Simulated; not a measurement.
## KI, response to strain

Take KI in the rock salt structure (space group Fm-3m, No. 225; a = 7.006 Å) as the base. Axes: x, y, z lie along the cube axes.

Strains are applied to the cell and any free atomic positions relax; under biaxial strain the out-of-plane vector relaxes too.

Method: PBEsol/PAW, without spin-orbit coupling.

Notes on the quantities. energy relative to the base: free energy F.

```tsv
biaxial strain, plane normal [001], relaxed out of plane (%)	energy relative to the base (meV/atom)
-3	9.1
-2.5	6.2
-2	3.9
-1.5	2.1
-1	0.9
-0.5	?
0	0.0
```

### Question
Fit ΔE = Aε² + Bε³ (ε in %) to the rows shown and predict the withheld row.

### Answer
Least squares on the printed values gives A = 0.880 and B = -0.044 meV/atom (largest residual 0.0 meV/atom); this predicts 0.2 meV/atom, and the run gives 0.2 meV/atom, in agreement.

Stability against distortions was not tested.
